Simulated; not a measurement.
# Pressure series in PtS2

Take PtS2 in the CdI2 type structure (space group P-3m1, No. 164; a = 3.584 Å, c = 4.656 Å; layered, stacked along the Cartesian z axis) as the base.

Cell and atoms are relaxed at each pressure.

Computed with PBE-D3(BJ), no spin-orbit coupling.

```csv
pressure (GPa),volume per atom (Å³/atom)
-1,17.820
0,17.262
0.3,17.137
0.7,?
1.5,16.729
3,16.355
5,15.970
7.5,15.588
10,15.267
```

Question: Fit the third-order Birch–Murnaghan form P(V) = (3B₀/2)[(V₀/V)^(7/3) − (V₀/V)^(5/3)]·[1 + (3/4)(B₀′ − 4)((V₀/V)^(2/3) − 1)] (squares taken in P) to the rows shown and predict the withheld row.

Answer: Least squares on the printed values gives V₀ = 17.262 Å³/atom, B₀ = 39.8 GPa, B₀′ = 13.5; this predicts 16.990 Å³/atom, and the run gives 16.985 Å³/atom, 0.005 lower.

Load acts through the strain it causes; cell and atoms are relaxed under it. Stability against distortions was not tested. No other phases were tried under pressure. All final runs are without spin polarisation.
